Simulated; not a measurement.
# SnSe in the GeS type structure (space group Pnma, No. 62)

```cif
data_Se4Sn4
_chemical_formula_sum 'Sn4 Se4'
_space_group_name_H-M_alt 'P 1'
_space_group_IT_number 1
_cell_length_a 11.23008
_cell_length_b 4.11174
_cell_length_c 4.23722
_cell_angle_alpha 90.000
_cell_angle_beta 90.000
_cell_angle_gamma 90.000
loop_
_space_group_symop_operation_xyz
  'x, y, z'
loop_
_atom_site_label
_atom_site_type_symbol
_atom_site_fract_x
_atom_site_fract_y
_atom_site_fract_z
_atom_site_occupancy
Sn1 Sn 0.61668 0.75000 0.57229 1
Sn2 Sn 0.88332 0.25000 0.07229 1
Sn3 Sn 0.38332 0.25000 0.42771 1
Sn4 Sn 0.11668 0.75000 0.92771 1
Se1 Se 0.35902 0.75000 0.98071 1
Se2 Se 0.14098 0.25000 0.48071 1
Se3 Se 0.64098 0.25000 0.01929 1
Se4 Se 0.85902 0.75000 0.51929 1
```

The values are results of PBEsol-D3(BJ) (plane waves to 420 eV, PAW, no spin-orbit coupling), not measurements. Γ-centred 3×8×8 mesh, Fermi–Dirac width 0.05 eV.

```json
{
 "volume_per_atom": "24.46 Å³",
 "density": "6.71 g/cm³",
 "band_gap": "0.21 eV, indirect, Γ–Z (83 % along) → Γ–Z (17 % along)",
 "electron_mass": "0.052 mₑ along a, 0.74 mₑ along b, 1.3 mₑ along c",
 "total_energy": "-5687.789 eV/atom (σ→0; compares only within this code and set-up)"
}
```

Effective masses come from finite differences of ±0.01 Å⁻¹. Whether these cells are dynamically stable was not tested. The program warned that a D3 coordination switch lies within reach, so dispersion energies are less smooth here. A zero or small gap of SnSe can be the functional's error rather than a property of the material.

The program is an electronic-structure code.
